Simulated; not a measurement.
K3Sb: uniaxial strain ε_xx = +0.75 %

The parent structure is K$_{3}$Sb (space group P6_3/mmc, No. 194; a = 6.0148 Å, c = 10.6768 Å). Axes: x lies along a and z along c of the hexagonal cell.

The change: uniaxial strain ε_xx = +0.75 %, all other strain components held at zero; the atoms relax in the strained cell.

Calculations: PBEsol, PAW, 420 eV (scalar-relativistic without spin-orbit coupling). Settings: 9×9×5 k-points, 0.05 eV Fermi–Dirac smearing.

```csv
quantity,base,changed,shift
volume per atom,41.81 Å³,42.13 Å³,+0.314 Å³
space group,P6_3/mmc (No. 194),Cmcm (No. 63),–
shortest interatomic distance,6.562 bohr,6.574 bohr,+0.012 bohr
energy relative to the base (free energy F),0 meV/atom,+0.2 meV/atom,+0.2 meV/atom
band gap,0.43 eV,0.42 eV,-0.01 eV
gap character,–,"indirect, A₀ → Γ",–
smallest direct gap,0.46 eV,0.44 eV,-0.015 eV
electron mass,"0.091 mₑ along c, 0.13 mₑ across (at Γ)","0.089 mₑ along z, 0.12 mₑ across (at Γ)",–
largest internal atomic displacement,–,0.014 Å,–
"stress (xx, yy, zz, yz, xz, xy; compression positive)",–,"(-0.18, -0.08, -0.03, 0.00, 0.00, 0.00) GPa",–
```

With Sb present, leaving out spin-orbit coupling can change the band edges. Masses are band curvatures over ±0.01 Å⁻¹ around the edge. Stability against distortions was not tested. Labels are those of the standard path for the cell's own space group.
